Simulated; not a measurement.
The reference is VN in the rock salt structure (space group Fm-3m, No. 225; ferromagnetic; relaxed with 0.1 eV smearing).

```
CELL_PARAMETERS angstrom
      0.00000     2.05816     2.05816
      2.05816     0.00000     2.05816
      2.05816     2.05816     0.00000
ATOMIC_POSITIONS crystal
  N  0.00000 0.00000 0.00000
  V  0.50000 0.50000 0.50000
```

Cartesian axes are those of the cell as printed.

Computed with r2SCAN, without spin-orbit coupling.

Base values:

```
Property                     Value
-------------------  -------------
Largest site moment        0.65 μB
Magnetic state       ferromagnetic
Pressure                   0.0 GPa
Band gap                      zero
```

Now apply this change: the cell is stretched by 2.91 % along y with no lateral relaxation, atoms relaxed at fixed cell.

Problem. Estimate the effect on the energy relative to the base, largest site moment, magnetic state, pressure and band gap.

Solution. The energy goes up by 8.3 meV/atom; the largest site moment increases by 0.29 μB (0.65 μB → 0.94 μB); the magnetic state remains ferromagnetic; the pressure (mean of the normal stresses, compression positive) goes from zero to -4.3 GPa; the band gap is still zero.

Other magnetic orders, which the real material may have, were not ruled out. The cells carry an imposed strain or load. Stability against distortions was not tested. Starting moments died away, wholly or in part, for the base; another magnetic solution may exist.
